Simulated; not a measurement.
Consider CaCl₂ (space group Pnnm, No. 58; a = 6.1968 Å, b = 6.4202 Å, c = 4.1255 Å). Axes: x, y, z lie along a, b, c of the conventional cell.

Perturbation: biaxial strain −0.90 %, plane normal [001], relaxed out of plane (Cartesian); in-plane vectors clamped, the third vector and the atoms free.

Levels (PAW): PBEsol (420 eV, without spin-orbit coupling); r2SCAN (500 eV, no spin-orbit coupling); HSE06 (420 eV, without spin-orbit coupling).

At the geometry relaxed with PBEsol, these levels gave the following band gaps, in shuffled order: (a) 5.41 eV, (b) 6.09 eV, (c) 7.10 eV.

Question: Match each gap to its level.

Answer: (a) PBEsol; (b) r2SCAN; (c) HSE06.

Single points use the geometry relaxed with PBEsol. The hybrid gap comes from the SCF mesh plus the semilocal run's edge points and a few special points and is an upper bound. Whether these cells are dynamically stable was not tested.
